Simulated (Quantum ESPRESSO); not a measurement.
**Parameter sweep on MgTi₅ (P-62m, 6 atoms in the cell)**

```yaml
crystal:
  lattice:
    - [5.11199, 0.00000, 0.00000]
    - [-2.55599, 4.42711, 0.00000]
    - [0.00000, 0.00000, 4.73459]
  atoms:
    - { symbol: Mg, position: [0.00000, 0.00000, 0.50000] }
    - { symbol: Ti, position: [0.66830, 0.00000, 0.00000] }
    - { symbol: Ti, position: [0.33170, 0.33170, 0.00000] }
    - { symbol: Ti, position: [0.00000, 0.66830, 0.00000] }
    - { symbol: Ti, position: [0.33333, 0.66667, 0.50000] }
    - { symbol: Ti, position: [0.66667, 0.33333, 0.50000] }
```

Base run A: LDA (PZ), GBRV 1.5 ultrasoft (LDA) pseudopotentials (Quantum ESPRESSO), self-consistent single point.

Its settings: ecutwfc = 50 Ry; ecutrho = 400 Ry; occupations = smearing; smearing = cold; degauss = 0.0099958 Ry; potentials = {Mg: mg_lda_v1.4.uspp.F.UPF, Ti: ti_lda_v1.4.uspp.F.UPF}; K_POINTS = automatic 4 4 4 0 0 0; conv_thr = 1e-11 Ry; mixing_beta = 0.7.

The starting cell comes from a database of computed structures (which also holds hypothetical and non-ambient phases and stackings), without a prior relaxation at this level. Spin polarisation is off in the base run and on in the others. In the base run, with a pressure of about -7 GPa the cell is away from its equilibrium volume at this level. Without a gap this mesh is coarse (it stands for a supercell whose shortest vector is 19 Å).

ΔF is the free energy per atom less that of run A. A dash stands where there is no value to compare (another energy zero or no entropy term, no result, no spin, no clean gap, or a mesh too coarse for one). 

Run A gave: pressure (GPa) -7.34; largest force (eV/Å) 0.252; k-points 12.

Runs:
- B: parallel starting moments (0 0.05 0.05 0.05 0.05 0.05 μB); nspin: default → 2
- C: parallel starting moments (0 0.25 0.25 0.25 0.25 0.25 μB); nspin: default → 2
- D: parallel starting moments (0 1 1 1 1 1 μB); nspin: default → 2
- E: parallel starting moments (0 1.5 1.5 1.5 1.5 1.5 μB); nspin: default → 2
- F: opposed starting moments (0 1 -1 -1 1 -1 μB); pseudopotentials: {Mg: mg_lda_v1.4.uspp.F.UPF, Ti: ti_lda_v1.4.uspp.F.UPF} → {Mg: mg_lda_v1.4.uspp.F.UPF, Ti1: ti_lda_v1.4.uspp.F.UPF, Ti2: ti_lda_v1.4.uspp.F.UPF}; nspin: default → 2
- G: opposed starting moments (0 1 -1 -1 1 1 μB); pseudopotentials: {Mg: mg_lda_v1.4.uspp.F.UPF, Ti: ti_lda_v1.4.uspp.F.UPF} → {Mg: mg_lda_v1.4.uspp.F.UPF, Ti1: ti_lda_v1.4.uspp.F.UPF, Ti2: ti_lda_v1.4.uspp.F.UPF}; nspin: default → 2
- H: opposed starting moments (0 1 -1 1 -1 -1 μB); pseudopotentials: {Mg: mg_lda_v1.4.uspp.F.UPF, Ti: ti_lda_v1.4.uspp.F.UPF} → {Mg: mg_lda_v1.4.uspp.F.UPF, Ti1: ti_lda_v1.4.uspp.F.UPF, Ti2: ti_lda_v1.4.uspp.F.UPF}; nspin: default → 2
- I: opposed starting moments (0 1 1 1 -1 -1 μB); pseudopotentials: {Mg: mg_lda_v1.4.uspp.F.UPF, Ti: ti_lda_v1.4.uspp.F.UPF} → {Mg: mg_lda_v1.4.uspp.F.UPF, Ti1: ti_lda_v1.4.uspp.F.UPF, Ti2: ti_lda_v1.4.uspp.F.UPF}; nspin: default → 2

### Question
Does any of the starting moments lead to a state of lower free energy than run A's?

### Answer
None is seen to. Runs A to E all ended within 1 meV/atom. Runs F to I have no free energy to compare, but their pressure and largest force equal run A's, which points to the same non-magnetic state. States that were not tried could lie lower.

```json
[
 {"run": "A", "ΔF (meV/atom)": "0.00", "pressure (GPa)": "-7.34", "largest force (eV/Å)": "0.252", "k-points": "12"},
 {"run": "B", "ΔF (meV/atom)": "0.00", "pressure (GPa)": "-7.34", "largest force (eV/Å)": "0.252", "k-points": "12"},
 {"run": "C", "ΔF (meV/atom)": "0.00", "pressure (GPa)": "-7.34", "largest force (eV/Å)": "0.252", "k-points": "12"},
 {"run": "D", "ΔF (meV/atom)": "0.00", "pressure (GPa)": "-7.34", "largest force (eV/Å)": "0.252", "k-points": "12"},
 {"run": "E", "ΔF (meV/atom)": "0.00", "pressure (GPa)": "-7.34", "largest force (eV/Å)": "0.252", "k-points": "12"},
 {"run": "F", "ΔF (meV/atom)": "–", "pressure (GPa)": "-7.34", "largest force (eV/Å)": "0.252", "k-points": "30"},
 {"run": "G", "ΔF (meV/atom)": "–", "pressure (GPa)": "-7.34", "largest force (eV/Å)": "0.252", "k-points": "21"},
 {"run": "H", "ΔF (meV/atom)": "–", "pressure (GPa)": "-7.34", "largest force (eV/Å)": "0.252", "k-points": "21"},
 {"run": "I", "ΔF (meV/atom)": "–", "pressure (GPa)": "-7.34", "largest force (eV/Å)": "0.252", "k-points": "12"}
]
```
